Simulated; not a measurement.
Base system: ZrN in the rock salt structure (space group Fm-3m, No. 225; a = 4.5951 Å; relaxed with 0.1 eV smearing). Axes: x, y, z lie along the cube axes.

(Cell as relaxed with PBE.)

Levels (PAW): PBE (420 eV, without spin-orbit coupling); r2SCAN (500 eV, no spin-orbit coupling).

Each level relaxes its own structure.

```
base                      PBE    r2SCAN
-------------------  --------  --------
volume per atom      12.13 Å³  12.06 Å³
lattice parameter a   4.595 Å   4.586 Å
band gap                 zero      zero
```

Now apply this change: uniaxial strain ε_yy = −0.88 %, all other strain components held at zero; the atoms relax in the strained cell.

| quantity | PBE | r2SCAN |
|---|---|---|
| energy relative to the base (free energy F) | +1.6 meV/atom | +1.7 meV/atom |
| shortest interatomic distance | 2.277 Å | 2.273 Å |
| stress (xx, yy, zz, yz, xz, xy; compression positive) | (1.0, 4.9, 1.0, 0.0, 0.0, 0.0) GPa | (1.0, 5.1, 1.0, 0.0, 0.0, 0.0) GPa |

PBE's shortest interatomic distance lies 0.004 Å above r2SCAN's (0.2 %). Neither level is exact; r2SCAN is the comparison here, not a measurement.

No phonon test of stability was made. All final runs are without spin polarisation. An odd electron count without spin: ZrN.
